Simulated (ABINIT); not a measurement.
Worked example: self-consistent single point of WCl6 (R-3, 7 atoms in the cell) in ABINIT.

Level of theory: PBEsol+U, PAW (JTH v2.0 PBE PAW, files made for PBE) (plane waves; ABINIT 10.0.3).

```
CELL_PARAMETERS angstrom
      3.11777     1.80005     5.67032
     -3.11777     1.80005     5.67032
      0.00000    -3.60010     5.67032
ATOMIC_POSITIONS crystal
  W  0.00000 0.00000 0.00000
  Cl 0.91809 0.62370 0.22480
  Cl 0.08191 0.37630 0.77520
  Cl 0.22480 0.91809 0.62370
  Cl 0.77520 0.08191 0.37630
  Cl 0.62370 0.22480 0.91809
  Cl 0.37630 0.77520 0.08191
```

Reference input (self-consistent single point, DFT, PBEsol, plane waves, PAW (JTH v2.0 PBE PAW, files made for PBE)): pseudos = [W.GGA_PBE-JTH.xml, Cl.GGA_PBE-JTH.xml]; ecut = 707 eV; pawecutdg = 1415 eV; pawxcdev = 0; ixc = -116133; occopt = 7; tsmear = 0.05 eV; ngkpt = 3 3 3; nshiftk = 1; shiftk = 0 0 0; potentials = JTH v2.0 PBE PAW; nband = 36. This run's input differs from it in these lines:

```diff
@@ -24,2 +24,6 @@
 ixc -116133
+usepawu 1
+lpawu 2 -1
+upawu 6 0 eV
+jpawu 0 0 eV
 occopt 7
```

Output (repeated stretches shortened):

```
--- !BeginCycle
solver: {iscf: 17, nstep: 60, nline: 4, wfoptalg: 10, }
tolerances: {tolvrs: 1.00E-10, }
...

     iter   Etot(hartree)      deltaE(h)  residm     nres2
 ETOT  1  -151.63235983767    -1.516E+02 9.255E+00 7.132E+01
 ETOT  2  -160.04687729536    -8.415E+00 3.086E-02 1.888E+02
 ETOT  3  -159.75808712606     2.888E-01 1.738E-02 5.599E+01
 ETOT  4  -159.66353270629     9.455E-02 1.045E-02 1.278E+00
 ETOT  5  -159.68448992038    -2.096E-02 1.557E-03 9.107E+00
   [... 11 lines left out ...]
 ETOT 17  -159.67032823344    -5.215E-10 1.206E-04 2.046E-08
 ETOT 18  -159.67032823351    -7.392E-11 5.867E-05 1.915E-09
 ETOT 19  -159.67032823352    -9.720E-12 6.078E-05 3.907E-10
 ETOT 20  -159.67032823353    -5.372E-12 2.823E-05 2.674E-11
 At SCF step   20       nres2   =  2.67E-11 < tolvrs=  1.00E-10 =>converged.

 Cartesian components of stress tensor (hartree/bohr^3)
  sigma(1 1)= -2.93966803E-05  sigma(3 2)=  0.00000000E+00
  sigma(2 2)= -2.93966802E-05  sigma(3 1)=  0.00000000E+00
  sigma(3 3)= -3.12232420E-05  sigma(2 1)=  0.00000000E+00

 ----iterations are completed or convergence reached----

 reduced coordinates (array xred) for    7 atoms
       0.000000000000      0.000000000000      0.000000000000
       0.918090000000      0.623700000000      0.224800000000
       0.081910000000      0.376300000000      0.775200000000
       0.224800000000      0.918090000000      0.623700000000
       0.775200000000      0.081910000000      0.376300000000
       0.623700000000      0.224800000000      0.918090000000
   [... lines left out ...]
 Fermi (or HOMO) energy (hartree) =   0.06453   Average Vxc (hartree)=  -0.31253
 Fermi (or HOMO) energy (eV) =   1.75590   Average Vxc (eV)=  -8.50450
   [... lines left out ...]
'-kT*entropy'       : -3.64819222810057E-18
total_energy        : -1.59670328881101E+02
total_energy_eV     : -4.34485061023608E+03
...

-Cartesian components of stress tensor (GPa)         [Pressure=  8.8279E-01 GPa]
- sigma(1 1)= -8.64880049E-01  sigma(3 2)=  0.00000000E+00
- sigma(2 2)= -8.64880047E-01  sigma(3 1)=  0.00000000E+00
- sigma(3 3)= -9.18619340E-01  sigma(2 1)=  0.00000000E+00

 Calculation completed.
```

The run converged in 20 iterations. Against the reference run the pressure goes from -0.29 to 0.88 GPa, the largest force goes from 0.084 to 0.179 eV/Å and the gap on the mesh goes from 1.663 to 2.077 eV.

The starting cell comes from a database of computed structures (which also holds hypothetical and non-ambient phases and stackings), without a prior relaxation at this level. Spin-orbit coupling is off. Spin polarisation is off. The U value is a test value, applied to the W 5d shell, which is formally empty in WCl6 (W(VI), d0). The potentials were made for another functional than the one used.

Cost on one core of a shared machine: roughly 5 min.
